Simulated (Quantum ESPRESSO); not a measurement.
Output of a Quantum ESPRESSO run (abridged):

```
     Message from routine setup:
     using ibrav=0 with symmetry is DISCOURAGED, use correct ibrav instead
     G-vector sticks info
     --------------------
     sticks:   dense  smooth     PW     G-vecs:    dense   smooth      PW
     Sum         817     817    261                14771    14771    2587

     bravais-lattice index     =            0
     lattice parameter (alat)  =       6.4796  a.u.
     unit-cell volume          =     209.4249 (a.u.)^3
     number of atoms/cell      =            1
     number of atomic types    =            1
     number of electrons       =        14.00
     number of Kohn-Sham states=           11
     kinetic-energy cutoff     =      65.0000  Ry
     charge density cutoff     =     260.0000  Ry
     scf convergence threshold =      1.0E-11
     mixing beta               =       0.7000
     number of iterations used =            8  plain     mixing
     Exchange-correlation= PBESOL
                           (   1   4  10   8   0   0   0)

     crystal axes: (cart. coord. in units of alat)
               a(1) = (  -0.577350   0.577350   0.577350 )
               a(2) = (   0.577350  -0.577350   0.577350 )
               a(3) = (   0.577350   0.577350  -0.577350 )

     reciprocal axes: (cart. coord. in units 2 pi/alat)
               b(1) = (  0.000000  0.866025  0.866025 )
               b(2) = (  0.866025  0.000000  0.866025 )
               b(3) = (  0.866025  0.866025  0.000000 )

     ./Pb.upf
     Pseudo is Norm-conserving + core correction, Zval = 14.0
     Using radial grid of 1672 points,  8 beta functions with:

     atomic species   valence    mass     pseudopotential
     Pb               14.00   207.20000     Pb( 1.00)

     48 Sym. Ops., with inversion, found

   Cartesian axes

     site n.     atom                  positions (alat units)
         1        Pb     tau(   1) = (   0.0000000   0.0000000   0.0000000  )

   Crystallographic axes

     site n.     atom                  positions (cryst. coord.)
         1        Pb     tau(   1) = (  0.0000000  0.0000000  0.0000000  )

     number of k points=   120  Fermi-Dirac smearing, width (Ry)=  0.0073
                       cart. coord. in units 2pi/alat
        k(    1) = (   0.0000000   0.0000000   0.0000000), wk =   0.0005926
        k(    2) = (   0.0577350   0.0577350   0.0000000), wk =   0.0071111
        k(    3) = (   0.1154701   0.1154701   0.0000000), wk =   0.0071111
   [... 117 lines left out ...]

     Dense  grid:    14771 G-vectors     FFT dimensions: (  36,  36,  36)

     Initial potential from superposition of free atoms

     starting charge      13.9981, renormalised to      14.0000

     Self-consistent Calculation

     iteration #  1     ecut=    65.00 Ry     beta= 0.70
     Davidson diagonalization with overlap

---- Real-time Memory Report at c_bands before calling an iterative solver
            85 MiB given to the printing process from OS
            52 MiB allocation reported by mallinfo(arena+hblkhd)
------------------
     ethr =  1.00E-02,  avg # of iterations =  3.5

     Threshold (ethr) on eigenvalues was too large:
     Diagonalizing with lowered threshold

     Davidson diagonalization with overlap

---- Real-time Memory Report at c_bands before calling an iterative solver
            88 MiB given to the printing process from OS
            52 MiB allocation reported by mallinfo(arena+hblkhd)
------------------
     ethr =  1.93E-05,  avg # of iterations =  6.5

     total energy              =    -139.54934759 Ry
     estimated scf accuracy    <       0.00277147 Ry

     iteration #  2     ecut=    65.00 Ry     beta= 0.70
     Davidson diagonalization with overlap

---- Real-time Memory Report at c_bands before calling an iterative solver
            92 MiB given to the printing process from OS
            56 MiB allocation reported by mallinfo(arena+hblkhd)
------------------
     ethr =  1.98E-05,  avg # of iterations =  2.0

     total energy              =    -139.54999830 Ry
     estimated scf accuracy    <       0.00017377 Ry

     iteration #  3     ecut=    65.00 Ry     beta= 0.70
     Davidson diagonalization with overlap

---- Real-time Memory Report at c_bands before calling an iterative solver
            92 MiB given to the printing process from OS
            56 MiB allocation reported by mallinfo(arena+hblkhd)
------------------
     c_bands:  1 eigenvalues not converged
     ethr =  1.24E-06,  avg # of iterations =  3.1

     total energy              =    -139.55002749 Ry
     estimated scf accuracy    <       0.00000519 Ry

   [... 2 blocks of this kind left out ...]

     iteration #  6     ecut=    65.00 Ry     beta= 0.70
     Davidson diagonalization with overlap

---- Real-time Memory Report at c_bands before calling an iterative solver
            94 MiB given to the printing process from OS
            58 MiB allocation reported by mallinfo(arena+hblkhd)
------------------
     ethr =  1.21E-11,  avg # of iterations =  2.8

     total energy              =    -139.55002823 Ry
     estimated scf accuracy    <          1.1E-10 Ry

     iteration #  7     ecut=    65.00 Ry     beta= 0.70
     Davidson diagonalization with overlap

---- Real-time Memory Report at c_bands before calling an iterative solver
            94 MiB given to the printing process from OS
            58 MiB allocation reported by mallinfo(arena+hblkhd)
------------------
     ethr =  7.72E-13,  avg # of iterations =  2.4

     End of self-consistent calculation

          k = 0.0000 0.0000 0.0000 (  1865 PWs)   bands (ev):

    -6.1541  -6.1541  -6.1541  -5.9280  -5.9280  -0.7174  18.3150  18.3150
    18.3150  21.9580  21.9580

     occupation numbers
     1.0000   1.0000   1.0000   1.0000   1.0000   1.0000   0.0000   0.0000
     0.0000   0.0000   0.0000

          k = 0.0577 0.0577 0.0000 (  1865 PWs)   bands (ev):

    -6.1576  -6.1498  -6.1390  -5.9319  -5.9284  -0.6292  17.3515  18.0117
    18.1993  21.3128  21.7057

     occupation numbers
     1.0000   1.0000   1.0000   1.0000   1.0000   1.0000   0.0000   0.0000
     0.0000   0.0000   0.0000

   [... 118 blocks of this kind left out ...]

     the Fermi energy is    10.8650 ev

!    total energy              =    -139.55002823 Ry
     estimated scf accuracy    <          5.8E-12 Ry
     smearing contrib. (-TS)   =      -0.00150536 Ry
     internal energy E=F+TS    =    -139.54852287 Ry

     The total energy is F=E-TS. E is the sum of the following terms:
     one-electron contribution =     -30.96941357 Ry
     hartree contribution      =      25.42132179 Ry
     xc contribution           =     -38.66671629 Ry
     ewald contribution        =     -95.33371481 Ry

     convergence has been achieved in   7 iterations

     Forces acting on atoms (cartesian axes, Ry/au):

     atom    1 type  1   force =     0.00000000    0.00000000    0.00000000

     Total force =     0.000000     Total SCF correction =     0.000000

          total   stress  (Ry/bohr**3)                   (kbar)     P=      -15.61
  -0.00010608   0.00000000   0.00000000          -15.61        0.00        0.00
   0.00000000  -0.00010608   0.00000000            0.00      -15.61        0.00
  -0.00000000   0.00000000  -0.00010608           -0.00        0.00      -15.61

   JOB DONE.
```

**Question.** What input produced this log?

**Answer.** Other spellings and defaults could give the same log, and not every line can be read from it. The input that was run (DFT, PBEsol, plane waves, PseudoDojo standard norm-conserving (PBESOL) pseudopotentials):

```fortran
&control
 calculation = 'scf',
 outdir = './work',
 pseudo_dir = './',
 verbosity = 'high',
 tprnfor = .true.,
 tstress = .true.,
/
&system
 ibrav = 0,
 celldm(1) = 6.4796284327,
 nat = 1,
 ntyp = 1,
 ecutwfc = 65,
 occupations = 'smearing',
 smearing = 'fermi-dirac',
 degauss = 0.0073499,
/
&electrons
 conv_thr = 1.0e-11,
/
ATOMIC_SPECIES
Pb   207.2000  Pb.upf
CELL_PARAMETERS alat
  -0.5773502692     0.5773502692     0.5773502692
   0.5773502692    -0.5773502692     0.5773502692
   0.5773502692     0.5773502692    -0.5773502692
ATOMIC_POSITIONS alat
Pb    0.0000000000    0.0000000000    0.0000000000
K_POINTS automatic
15 15 15  0 0 0
```

The starting cell comes from a database of computed structures (which also holds hypothetical and non-ambient phases and stackings), without a prior relaxation at this level. Spin-orbit coupling is off.
